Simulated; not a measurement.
WC (hexagonal), cell W36C36, begun in the crystal structure [in the run: it stayed crystalline; mean temperature 922 K (target 900 K)]; MD at a mean temperature of 922 K and a mean pressure of -0.2 GPa, 4.3 ps sampled (in preparation the cell's angles were held), k-points: one point, (1/4, 1/4, 1/4), no spin polarisation or spin-orbit coupling.

Prepared at the same level. The single k-point off the zone centre breaks the cell's symmetry and adds a spurious shear stress. On the run's last frame a denser k-mesh moved the forces by 0.049 eV/Å rms, the static pressure by 0.01 GPa and the free energy by -1 meV/atom, which is about how far such values are converged. Warnings of the run: stress scf threshold loose, symmetry auto disabled.

### Question
What is the computed volume per atom; density; first peak of g(C-C) (unnamed code with PBE)?

### Answer

* **volume per atom**: 10.7 Å³
* **density**: 15.21 g/cm³
* **first peak of g(C-C)**: 2.92 Å, height 5.7
